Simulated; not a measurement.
# CdI2: response to strain

Take CdI2 in the CdI2 type structure (space group P-3m1, No. 164; a = 4.1527 Å, c = 6.5508 Å; layered, stacked along the Cartesian z axis) as the base. Axes: x lies along a and z along c of the hexagonal cell.

Strains are applied to the cell and any free atomic positions relax; under biaxial strain the out-of-plane vector relaxes too.

Method: Kohn–Sham DFT with the PBEsol-D3(BJ) functional, run with PAW and 420 eV plane waves, no SOC.

```json
[
 {"biaxial strain, plane normal [001], relaxed out of plane (%)": "0", "out-of-plane strain (%)": "0.00"},
 {"biaxial strain, plane normal [001], relaxed out of plane (%)": "0.5", "out-of-plane strain (%)": "-0.43"},
 {"biaxial strain, plane normal [001], relaxed out of plane (%)": "1", "out-of-plane strain (%)": "-0.87"},
 {"biaxial strain, plane normal [001], relaxed out of plane (%)": "1.5", "out-of-plane strain (%)": "?"},
 {"biaxial strain, plane normal [001], relaxed out of plane (%)": "2", "out-of-plane strain (%)": "-1.78"},
 {"biaxial strain, plane normal [001], relaxed out of plane (%)": "2.5", "out-of-plane strain (%)": "-2.23"},
 {"biaxial strain, plane normal [001], relaxed out of plane (%)": "3", "out-of-plane strain (%)": "-2.70"}
]
```

Fit ε⊥ = −νε + γε² (strains in %) to the rows shown and predict the withheld row.

Least squares on the printed values gives ν = 0.86 (the biaxial Poisson response) and γ = -0.014 (largest residual 0.01 %); this predicts -1.32 %, and the run gives -1.31 %, in agreement.

No phonon test of stability was made.
